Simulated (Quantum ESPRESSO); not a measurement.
Refining one setting for MgSi (P-1, 12 atoms in the cell)

```
MgSi
1.0
    4.46202     0.00000     0.00000
   -2.09958     4.82756     0.00000
   -0.38845    -0.50185    10.34062
Mg Si
6 6
Direct
  0.87881   0.73324   0.90176
  0.12119   0.26676   0.09824
  0.54508   0.10452   0.34939
  0.45492   0.89548   0.65061
  0.81770   0.65928   0.20388
  0.18230   0.34072   0.79612
  0.74866   0.48981   0.64300
  0.25134   0.51019   0.35700
  0.87133   0.76319   0.45988
  0.12867   0.23681   0.54012
  0.59205   0.13759   0.90679
  0.40795   0.86241   0.09321
```

Computed with PBEsol, GBRV 1.5 ultrasoft (PBESOL) pseudopotentials (plane waves; Quantum ESPRESSO).

The starting cell comes from a database of computed structures (which also holds hypothetical and non-ambient phases and stackings), without a prior relaxation at this level. Without a gap the 4 3 2 mesh is still coarse (it stands for a supercell whose shortest vector is 16 Å).

Held fixed: ecutwfc = 40 Ry; ecutrho = 200 Ry; occupations = smearing; smearing = methfessel-paxton; degauss = 0.0147 Ry; potentials = {Mg: mg_pbesol_v1.4.uspp.F.UPF, Si: si_pbesol_v1.uspp.F.UPF}; conv_thr = 1e-10 Ry; mixing_beta = 0.5.

ΔF is the free energy per atom less that of the last row (automatic 6 5 3 0 0 0).

| K_POINTS | ΔF (meV/atom) | pressure (GPa) | largest force (eV/Å) | k-points | plane waves |
|---|---|---|---|---|---|
| automatic 1 1 1 0 0 0 | 834.1 | 2.34 | 2.028 | 1 | 6431 |
| automatic 2 2 1 0 0 0 | -11.1 | -1.60 | 0.734 | 4 | 6450 |
| automatic 3 2 1 0 0 0 | -21.8 | -1.66 | 0.658 | 4 | 6450 |
| automatic 3 3 2 0 0 0 | -8.3 | -1.49 | 0.229 | 10 | 6443 |
| automatic 4 3 2 0 0 0 | 6.3 | -1.30 | 0.206 | 14 | 6443 |
| automatic 5 4 2 0 0 0 | 6.9 | -1.37 | 0.100 | 22 | 6454 |
| automatic 6 5 3 0 0 0 | 0.00 | -1.44 | 0.134 | 46 | 6448 |

Pressure within 0.2 GPa of the last row: from K_POINTS = automatic 3 3 2 0 0 0 on; the one before it is off by 0.23 GPa. The value it settles on is -1.4 GPa at this level of theory and with the other settings as held.

Largest force within 0.02 eV/Å of the last row: only the last setting itself: the one before it still differs by 0.035 eV/Å, so the series does not show convergence to this tolerance.
